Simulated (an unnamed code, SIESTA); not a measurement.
A SIESTA input for a self-consistent single point of CaCu₄As₂ (R-3m, 7 atoms in the cell) (DFT, GGA PBEsol, numerical atomic orbitals DZP, PseudoDojo PBEsol standard norm-conserving potentials (rewritten from UPF to PSML)):

```
# files in the folder: Ca.psml Cu.psml As.psml (PseudoDojo PBEsol standard)
SystemName  Ca(Cu2As)2
SystemLabel ca(cu2as)2

NumberOfAtoms                7
NumberOfSpecies              3
%block ChemicalSpeciesLabel
  1 20 Ca
  2 29 Cu
  3 33 As
%endblock ChemicalSpeciesLabel
LatticeConstant              1.0 Bohr
%block LatticeVectors
     3.795497914    2.191333973   13.918549114
    -3.795497914    2.191333973   13.918549114
     0.000000000   -4.382664167   13.918549114
%endblock LatticeVectors
AtomicCoordinatesFormat      Ang
%block AtomicCoordinatesAndAtomicSpecies
     0.000000000    0.000000000    0.000000000  1
     0.000000000    0.000000289    3.193775642  2
    -0.000000000    0.000001711   18.902361358  2
     0.000000000    0.000001123   12.403511832  2
     0.000000000    0.000000877    9.692625168  2
    -0.000000000    0.000000504    5.571982867  3
    -0.000000000    0.000001496   16.524154133  3
%endblock AtomicCoordinatesAndAtomicSpecies

XC.functional                GGA
XC.authors                   PBEsol
PAO.BasisSize                DZP
PAO.EnergyShift              0.01 Ry
MeshCutoff                   350 Ry
%block kgrid.MonkhorstPack
    5   0   0  0.0
    0   5   0  0.0
    0   0   5  0.0
%endblock kgrid.MonkhorstPack
OccupationFunction           MP
OccupationMPOrder            0
ElectronicTemperature        3156.43 K

MaxSCFIterations             150
SCF.Mixer.Method             Pulay
SCF.Mixer.Weight             0.1
SCF.Mixer.History            8
SCF.DM.Tolerance             1.0E-05
Diag.ParallelOverK           true
WriteForces                  true
Charge.Mulliken              end
```

**Question.** Translate this input to the unnamed code.

**Answer.** One input that does it (others would too):

Unnamed-code input:
```yaml
# Ca(Cu2As)2
crystal:
  lattice:
    - [2.00849100, 1.15960400, 7.36537900]
    - [-2.00849100, 1.15960400, 7.36537900]
    - [0.00000000, -2.31920600, 7.36537900]
  atoms:
    - { symbol: Ca, position: [0.00000000, 0.00000000, 0.00000000] }
    - { symbol: Cu, position: [0.14454000, 0.14454000, 0.14454000] }
    - { symbol: Cu, position: [0.85546000, 0.85546000, 0.85546000] }
    - { symbol: Cu, position: [0.56134300, 0.56134300, 0.56134300] }
    - { symbol: Cu, position: [0.43865700, 0.43865700, 0.43865700] }
    - { symbol: As, position: [0.25217000, 0.25217000, 0.25217000] }
    - { symbol: As, position: [0.74783000, 0.74783000, 0.74783000] }
kpoints:
  mp_grid:
    grid: [5, 5, 5]
hamiltonian:
  xc: pbesol
  pseudopotentials:
    paw: { folder: ./paw }
    kind: paw
scf:
  occupations:
    method: gaussian
    width: 0.02 Ry
output:
  forces: true
  eigenvalues: true
  stress: true
```

Basis, cutoffs, solver keys and any potentials are the target program's own. This input uses DFT, PBEsol, plane waves, PAW files made with PBE. The width in Ry is rounded to four decimals.

The starting cell comes from a database of computed structures (which also holds hypothetical and non-ambient phases and stackings), without a prior relaxation at this level. Its lattice was rescaled by a random factor within 2.5 % of one.
